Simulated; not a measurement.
Subject: the formation energy of LiBC4 (Fd-3m) from the elements. Reaction: B (R-3m) + 4 C (graphite) + Li (bcc) → LiBC4 (Fd-3m). A negative value means that the right-hand side lies lower. The value is per atom of the solid.

LiBC4 (Fd-3m), 12 atoms in the cell; this is a structure built by hand that this text hasn't matched to a measured one, k-point mesh 6×6×6 on the run's own vectors.
```
LiBC4
1.0
    0.00000     5.01969     5.01969
    5.01969     0.00000     5.01969
    5.01969     5.01969     0.00000
B C Li
2 8 2
Direct
  0.50000   0.50000   0.50000
  0.75000   0.75000   0.75000
  0.58978   0.58978   0.58978
  0.66022   0.66022   0.66022
  0.58978   0.23066   0.58978
  0.66022   0.01934   0.66022
  0.58978   0.58978   0.23066
  0.66022   0.66022   0.01934
  0.23066   0.58978   0.58978
  0.01934   0.66022   0.66022
  0.00000   0.00000   0.00000
  0.25000   0.25000   0.25000
```

B (R-3m), 12 atoms in the cell, k-point mesh 8×8×8 on the run's own vectors. Conventional cell: a = b = 4.8609 Å, c = 12.4623 Å, α = β = 90.00°, γ = 120.00°.

C (graphite, P6₃/mmc), 4 atoms in the cell, k-point mesh 18×18×6 on the run's own vectors. Conventional cell: a = b = 2.465 Å, c = 6.742 Å, α = β = 90.00°, γ = 120.00°.

Li (bcc, Im-3m), 1 atom in the cell, k-point mesh 24×24×24 on the run's own vectors. Conventional cell: a = 3.322 Å, b = 3.322 Å, c = 3.322 Å, α = 90.00°, β = 90.00°, γ = 90.00°.

Computed with an electronic-structure code (plane waves, PAW), the program's default PAW set, cutoff 500 eV. The structures are at rest with PBE+D3(BJ); other levels are single points on them. Neutral cells; Fermi-Dirac smearing of at most 0.10 eV in the solids, energies taken to zero width. The lattices are those relaxed with PBE+D3(BJ), so at other levels the solids can be strained. No zero-point or thermal terms. The structures are the rest points that the relaxations reached, not proven lowest.

Predict the value from r2SCAN+D4.

0.69 eV/atom, for B (R-3m) + 4 C (graphite) + Li (bcc) → LiBC4 (Fd-3m).

The program is an electronic-structure code.
